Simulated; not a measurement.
# Thermal expansion of zinc blende AlN

Method: quasi-harmonic approximation, PBEsol density-functional theory (plane waves, PAW); phonon mesh 5×5×5, k mesh 10×10×10. The cell is a database entry relaxed within its symmetry; it need not be the phase found at ambient conditions. Dynamical quadrupoles are not included, which affects long acoustic waves in this non-centrosymmetric crystal.

```csv
T (K),α_L (10⁻⁶/K),C_P (J/mol/K),bulk modulus B_T (GPa),γ
100,0.2,6.1,196,0.28
200,1.7,20.1,196,0.63
300,3.3,31.0,195,0.79
400,4.3,37.6,193,0.86
500,5.0,41.5,192,0.89
600,5.4,44.0,190,0.91
700,5.8,45.7,189,0.93
800,6.0,46.8,187,0.94
900,6.2,47.7,186,0.94
1000,6.3,48.4,184,0.95
```

| Property | Value |
|---|---|
| conventional lattice constants at 300 K | a = 4.391 Å |
| entropy at 300 K | 21.2 J/(mol K) |
| adiabatic bulk modulus at 300 K | 195 GPa |
| bulk modulus without vibrations | 201 GPa |
| zero-point volume expansion | 0.82 % |

Values include zero-point motion; explicit anharmonicity at fixed volume is left out.

No phase change or melting is allowed for: the numbers belong to this structure as given.

The program is a first-principles code.
